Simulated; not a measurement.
(Al,Si)(P,Si): Al3P3Si2

A 64-atom cell of (Al,Si)(P,Si) started in the zinc blende structure, site fractions Al 0.750, Si 0.250, P 0.750, Si 0.250, short-range order 0.00 in the first shell of the mixed sites (0 is random, a negative value favours unlike neighbours), space group P1 at the end.

The mixing enthalpy is taken against the end members in the zinc blende type, relaxed in the same cell and mesh.

These are PBE (plane waves to 420 eV, PAW) values and carry that method's errors. Scalar-relativistic, without spin–orbit coupling; PBE gaps are too small against experiment. Its k-point mesh 2×2×2 shifted by 0.5, 0.5, 0.5, Fermi–Dirac width 0.01 eV.

```
Property                                                                                          Result
----------------------------------------------------------  --------------------------------------------
volume per atom                                                                                 20.94 Å³
Al–P bonds                                                  2.401 Å on average, from 2.333 to 2.487 (76)
Al–Si bonds                                                 2.419 Å on average, from 2.366 to 2.482 (20)
P–Si bonds                                                  2.330 Å on average, from 2.286 to 2.408 (20)
Si–Si bonds                                                 2.351 Å on average, from 2.302 to 2.379 (12)
mixing enthalpy per site of the first mixed sublattice                                           254 meV
departure of the mean lattice parameter from Vegard's line                                        +0.2 %
PBE gap over the mesh and listed points off it                                                   0.64 eV
```

```yaml
crystal:
  lattice:
    - [11.03557, -0.00168, 0.00691]
    - [-0.00168, 11.01597, -0.00364]
    - [0.00691, -0.00364, 11.02641]
  atoms:
    - { symbol: Al, position: [0.49690, 0.99645, 0.99879] }
    - { symbol: Si, position: [0.74751, 0.25234, 0.00276] }
    - { symbol: Al, position: [0.75180, 0.00209, 0.25231] }
    - { symbol: Si, position: [0.99787, 0.00233, 0.99904] }
    - { symbol: Si, position: [0.24752, 0.24531, 0.99813] }
    - { symbol: Al, position: [0.50291, 0.50107, 0.99993] }
    - { symbol: Si, position: [0.75498, 0.75082, 0.99723] }
    - { symbol: Al, position: [0.25013, 0.99793, 0.24803] }
    - { symbol: Si, position: [0.49724, 0.25326, 0.25050] }
    - { symbol: Al, position: [0.74801, 0.50058, 0.24715] }
    - { symbol: Al, position: [0.50320, 0.00152, 0.50355] }
    - { symbol: Al, position: [0.75064, 0.24779, 0.49975] }
    - { symbol: Al, position: [0.74925, 0.99694, 0.74913] }
    - { symbol: Al, position: [0.99993, 0.49834, 0.00092] }
    - { symbol: Al, position: [0.25292, 0.75162, 0.00132] }
    - { symbol: Al, position: [0.99630, 0.25110, 0.24771] }
    - { symbol: Si, position: [0.25256, 0.49902, 0.25408] }
    - { symbol: Al, position: [0.50220, 0.75253, 0.24939] }
    - { symbol: Al, position: [0.00115, 0.99830, 0.49797] }
    - { symbol: Si, position: [0.25397, 0.25183, 0.49900] }
    - { symbol: Al, position: [0.49656, 0.49914, 0.49660] }
    - { symbol: Al, position: [0.74698, 0.74910, 0.49897] }
    - { symbol: Si, position: [0.24842, 0.00722, 0.75171] }
    - { symbol: Al, position: [0.50236, 0.24704, 0.74967] }
    - { symbol: Al, position: [0.75138, 0.50133, 0.75088] }
    - { symbol: Al, position: [0.00225, 0.74708, 0.25098] }
    - { symbol: Al, position: [0.00021, 0.50032, 0.50259] }
    - { symbol: Al, position: [0.24537, 0.74888, 0.50236] }
    - { symbol: Al, position: [0.00295, 0.25047, 0.75100] }
    - { symbol: Al, position: [0.24974, 0.50025, 0.74920] }
    - { symbol: Al, position: [0.49896, 0.74710, 0.75097] }
    - { symbol: Al, position: [0.99723, 0.75342, 0.74781] }
    - { symbol: Si, position: [0.62061, 0.13032, 0.12497] }
    - { symbol: P, position: [0.86911, 0.37705, 0.12012] }
    - { symbol: Si, position: [0.87865, 0.12626, 0.37719] }
    - { symbol: Si, position: [0.12285, 0.12633, 0.12281] }
    - { symbol: P, position: [0.36840, 0.37280, 0.12783] }
    - { symbol: P, position: [0.63189, 0.63280, 0.11961] }
    - { symbol: P, position: [0.87665, 0.87177, 0.11884] }
    - { symbol: P, position: [0.37684, 0.13335, 0.37532] }
    - { symbol: P, position: [0.61911, 0.37339, 0.37087] }
    - { symbol: P, position: [0.87422, 0.62180, 0.37383] }
    - { symbol: P, position: [0.62687, 0.12660, 0.62584] }
    - { symbol: P, position: [0.87590, 0.37641, 0.62644] }
    - { symbol: Si, position: [0.87135, 0.12543, 0.88051] }
    - { symbol: P, position: [0.12946, 0.61571, 0.12946] }
    - { symbol: P, position: [0.37834, 0.87302, 0.12754] }
    - { symbol: P, position: [0.13114, 0.37459, 0.37454] }
    - { symbol: Si, position: [0.37255, 0.62409, 0.37051] }
    - { symbol: P, position: [0.62532, 0.87547, 0.37398] }
    - { symbol: P, position: [0.13294, 0.12773, 0.62057] }
    - { symbol: P, position: [0.37315, 0.37095, 0.62177] }
    - { symbol: P, position: [0.62399, 0.62016, 0.62512] }
    - { symbol: P, position: [0.87296, 0.87266, 0.62186] }
    - { symbol: Si, position: [0.37163, 0.12711, 0.87350] }
    - { symbol: P, position: [0.62938, 0.37426, 0.87811] }
    - { symbol: P, position: [0.87403, 0.62846, 0.87849] }
    - { symbol: P, position: [0.12476, 0.87327, 0.37427] }
    - { symbol: P, position: [0.12052, 0.62228, 0.62835] }
    - { symbol: Si, position: [0.36963, 0.88068, 0.63000] }
    - { symbol: P, position: [0.13102, 0.37477, 0.87873] }
    - { symbol: P, position: [0.37604, 0.62009, 0.87692] }
    - { symbol: P, position: [0.62959, 0.86570, 0.87901] }
    - { symbol: Si, position: [0.12165, 0.88217, 0.87362] }
```
